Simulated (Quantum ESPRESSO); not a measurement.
**How far to go with the k-point mesh: KF (I4mm, 2 atoms in the cell)**

```xyz
2
Lattice="0.0000 2.6884 2.6884 2.6884 0.0000 2.6884 2.6884 2.6884 0.0000" Properties=species:S:1:pos:R:3 pbc="T T T"
K      0.0000     0.0000     0.0500
F      2.6884     2.6884     2.6884
```

Computed with PBE, GBRV 1.5 ultrasoft (PBE) pseudopotentials (plane waves; Quantum ESPRESSO).

Base settings: ecutwfc = 40 Ry; ecutrho = 200 Ry; occupations = smearing; smearing = fd; degauss = 0.0036749 Ry; potentials = {K: k_pbe_v1.4.uspp.F.UPF, F: f_pbe_v1.4.uspp.F.UPF}; K_POINTS = automatic 8 8 8 0 0 0; conv_thr = 1e-09 Ry; mixing_beta = 0.7.

The second cell is the first with its lattice scaled by 0.98.

Only quantities that move along the ladder and can be compared are tabulated.

The count of work is k-points × plane waves × bands × iterations; it is no time. Core times come from one kind of shared machine, to one figure; runs under 30 s give none.

The starting cell has typed, rounded lattice constants, without a prior relaxation at this level. Its lattice was rescaled by up to half a per cent. One atom was moved a little off its site on purpose.

```tsv
K_POINTS	free energy less the last step's (meV/atom)	energy of the compressed cell less the first (meV/atom)	largest difference of a force vector from the last step's (eV/Å)	gap on the mesh (eV)	count of work / last	core time / last (rough)
automatic 2 2 2 0 0 0	12.21	13.07	0.008	6.056	0.0043	–
automatic 3 3 3 0 0 0	-0.26	13.58	0.001	6.077	0.0071	–
automatic 4 4 4 0 0 0	0.36	13.32	0.000	6.079	0.015	–
automatic 5 5 5 0 0 0	0.13	13.11	0.000	6.079	0.021	–
automatic 6 6 6 0 0 0	-0.04	13.25	0.000	6.079	0.032	–
automatic 7 7 7 0 0 0	-0.08	13.47	0.000	6.079	0.043	–
automatic 8 8 8 0 0 0	0.06	13.27	0.000	6.079	0.069	–
automatic 9 9 9 0 0 0	0.03	13.33	0.000	6.079	0.080	–
automatic 10 10 10 0 0 0	-0.04	13.31	0.000	6.079	0.11	–
automatic 11 11 11 0 0 0	0.02	13.30	0.000	6.079	0.13	0.2
automatic 12 12 12 0 0 0	-0.02	13.41	0.000	6.079	0.17	0.2
automatic 14 14 14 0 0 0	0.01	13.32	0.000	6.079	0.26	0.3
automatic 15 15 15 0 0 0	0.02	13.29	0.000	6.079	0.31	0.4
automatic 17 17 17 0 0 0	0.00	13.29	0.000	6.079	0.43	0.7
automatic 19 19 19 0 0 0	0.02	13.28	0.000	6.079	0.59	0.7
automatic 21 21 21 0 0 0	0.01	13.30	0.000	6.079	0.78	0.9
automatic 23 23 23 0 0 0	0.00	13.33	0.000	6.079	1.0	1
```

Coarsest K_POINTS that holds the forces within 0.005 eV/Å of the last step, with all finer ones: automatic 3 3 3 0 0 0, at 0.0071 of the last step's count of work; the step before is off by 0.008 eV/Å.

Coarsest K_POINTS that holds the energy of the compressed cell less the first within 0.2 meV/atom of the last step, with all finer ones: automatic 6 6 6 0 0 0, at 0.032 of the last step's count of work; the step before is off by 0.22 meV/atom.

Coarsest K_POINTS that holds the free energy within 1 meV/atom of the last step, with all finer ones: automatic 3 3 3 0 0 0, at 0.0071 of the last step's count of work; the step before is off by 12 meV/atom.

The energy difference between the two cells stays within 1 meV/atom of the last step's from automatic 2 2 2 0 0 0 on, the total only from automatic 3 3 3 0 0 0 on: much of the error is common to both cells and cancels.
